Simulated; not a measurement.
The starting structures come from a database of crystals and need not be the phases stable at ambient conditions.

 Where the default PAW files enter, the runs use the earlier of the program's two default sets.

By PBEsol, the system below comes out a metal.

Number of open channels a spin (the run has no spin polarisation) at the Fermi level over the two-dimensional zone of Cu (I4/mmm, a hypothetical body-centred tetragonal cell close to bcc, not copper's ambient fcc phase, 1 atom a cell, 11.5 Å³ an atom), current along the normal of (001), in fractions of the in-plane reciprocal vectors; no spin-orbit coupling.

Level of theory: PBEsol (plane waves, PAW).

```
|99999999999999000009999999999999|
|99999999999999999999999999999999|
|99955555555555599955555555555599|
|99955555555555555555555555555599|
|99955555555555555555555555555599|
|99955555555555555555555555555599|
|99955555555555555555555555555599|
|99995555555555555555555555555999|
|99995555555555555555555555555999|
|99995555555555555555555555555999|
|00995555555555555555555555555990|
|00999555555555555555555555559990|
|00999555555555555555555555559990|
|99995555555555555555555555555999|
|99995555555555555555555555555999|
|99995555555555555555555555555999|
|99955555555555555555555555555599|
|99955555555555555555555555555599|
|99955555555555555555555555555599|
|99955555555555555555555555555599|
|99955555555555599955555555555599|
|99955555559999999999999555555599|
|99999999999999000009999999999999|
|99999999999999000009999999999999|
```
Scale: ten equal steps from 0 (start of '0') to 2 (end of '9'), in the order '0123456789'; x runs from -0.500 to 0.469, y from -0.500 (bottom) to 0.469 (top).

Question: The cell's area is 8.33 Å². Estimate the mean number of channels and the conductance per area of one spin.

Answer: Mean 1.29 channels, 3 % of the zone closed; G/A = 3.874 × 10⁻⁵ S × 1.29 / 8.33 Å² = 0.60 × 10¹⁵ S/m².
